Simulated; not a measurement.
# Worked sum: formation energy of Ba4C23 (Pm-3n) from the elements

Subject: the formation energy of Ba4C23 (Pm-3n) from the elements. Reaction: 4 Ba (bcc) + 23 C (graphite) → Ba4C23 (Pm-3n). A negative value means that the right-hand side lies lower. The value is per atom of the solid.

Ba4C23 (Pm-3n), 54 atoms in the cell; this is a structure built by hand that this text hasn't matched to a measured one. Conventional cell: a = b = c = 7.657 Å, α = β = γ = 90.00°.

Method: PAW, neutral cells at 0 K with nuclei at rest, on structures from PBE+D3(BJ). The program runs with its default PAW set. Other levels take these structures. The lattices are those relaxed with PBE+D3(BJ), so at other levels the solids can be strained. Larger cells are relaxed from a start prepared with the learned potential CHGNet, on a coarser mesh till forces fall under 0.03 eV/Å, which some starts already meet. A dispersion term (D3(BJ), or D4 for r2SCAN) was computed beside these levels and is taken off wherever the name lacks it. The runs are scalar-relativistic, without spin-orbit coupling.

Total energies of the cells in eV, at zero smearing width. They compare only within one column; the weights balance every element.

```json
[
 {"cell": "Ba4C23 (Pm-3n)", "atoms": "54", "weight": "+1", "r2SCAN": "-59221.32987"},
 {"cell": "Ba (bcc)", "atoms": "1", "weight": "−8", "r2SCAN": "-5964.44523"},
 {"cell": "C (graphite)", "atoms": "4", "weight": "−23/2", "r2SCAN": "-1006.66207"}
]
```

r2SCAN: (-59221.32987) − 8 × (-5964.44523) − 23/2 × (-1006.66207) = 70.846 eV; dividing by 54 atoms gives 1.31 eV/atom.

What follows from the r2SCAN value: A formula unit of Ba4C23 has 27 atoms, so it forms with 1.3120 × 27 = 35.424 eV, or 3417.9 kJ/mol at 96.485 kJ/mol per eV.
